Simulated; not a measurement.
The parent structure is LiNbO3 (space group R3c, No. 161; a = 5.190 Å, c = 14.016 Å (hexagonal axes)).

(Cell as relaxed with PBE.)

Levels (PAW): PBE (420 eV, no spin-orbit coupling); r2SCAN (500 eV, no SOC).

Each level relaxes its own structure.

```tsv
base	PBE	r2SCAN
volume per atom	10.90 Å³	10.58 Å³
lattice parameter a	5.190 Å	5.137 Å
```

Modification: Mo takes the place of Nb on all its sites; the structure is relaxed again.

| quantity | PBE | r2SCAN |
|---|---|---|
| volume per atom | 10.51 Å³ | 10.23 Å³ |
| c/a ratio | 2.637 | 2.643 |

PBE's volume per atom lies 0.28 Å³ above r2SCAN's (2.7 %); PBE's c/a ratio lies 0.006 below r2SCAN's. Neither level is exact; r2SCAN is the comparison here, not a measurement.

No phonon test of stability was made. As relaxed here, LiMoO3 is a hypothetical phase, not in the database extracts checked. No Hubbard U is applied, and correlation can decide whether such a compound is a metal. The final runs are not spin-polarised.
